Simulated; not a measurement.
One hop of O vacancy in monoclinic ZrO2, charge +2 (a nearby O jumps into the vacancy, along (-0.02, 0.34, -0.05) of the unit cell), with the cell strained by ±1.5 % along x and y with z held against the relaxed PBE lattice. Computed with PBE, PAW (plane waves to 420 eV). Climbing-image NEB, 96 sites, 2×2×2 shifted, static nuclei, no finite-size correction.

In the compressed cell the barrier is 0.38 eV, with neighbours at the saddle 2 Zr at 2.00 Å.

What is it in the stretched cell?

0.26 eV, with neighbours at the saddle 2 Zr at 2.01 Å. Stretching lowers the barrier by about 0.04 eV for each 1 % of strain.
